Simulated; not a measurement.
Ru interstitial in alpha quartz (the name describes the start): one set of geometries, relaxed with PBE, evaluated (PAW, plane waves to 420 eV, 500 eV under r2SCAN) with PBE, r2SCAN.

Details: 72-site cell; 2×2×2 Γ-centred k-points; start: void with 6O2Si nearest; charged states image-corrected; corrections reach 2.4 eV, so highly charged states may be off by several tenths; relaxed from one start, so a lower configuration may exist; flagged in the runs: a doubtful potential alignment, a host whose relaxation on this sampling wasn't shown to rest, a strain field that reaches the edge of the cell.

```csv
quantity,PBE,r2SCAN
host gap (eV),5.68,6.32
ε(0/−1) above the VBM (eV),3.89,4.37
neutral formation energy against hcp Ru (eV),7.14,7.01
largest moment on one atom at charge −1 (μB),0.60,0.64
```

PBE narrows the gap by 0.64 eV against r2SCAN, the highest level run, and puts the level shown 0.48 eV lower above the valence-band maximum (from the rounded values).

The program is a quantum-chemistry and plane-wave code.
